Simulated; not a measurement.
For α-phase Li3N, HSE06 (plane waves, PAW) gives:

* **lattice parameter a**: 3.595 Å
* **lattice parameter c**: 3.840 Å
* **cohesive energy**: 2.77 eV/atom

Question: What does Hartree–Fock (plane waves, PAW) give for the same quantities?

Answer: 
- lattice constant a: 3.607 Å (grows by 0.3 %)
- lattice parameter c: 3.866 Å (rises by 0.7 %)
- cohesive energy: 1.49 eV/atom (drops by 1.28 eV/atom)

Changes are worked out from the printed values.

Unless a cell is named, each level is at its own relaxed cell (HSE06 10.74, Hartree–Fock 10.89 Å³/atom).

The program's density-functional and Hartree–Fock values are scalar-relativistic unless marked +SOC, with PAW data made under PBE.
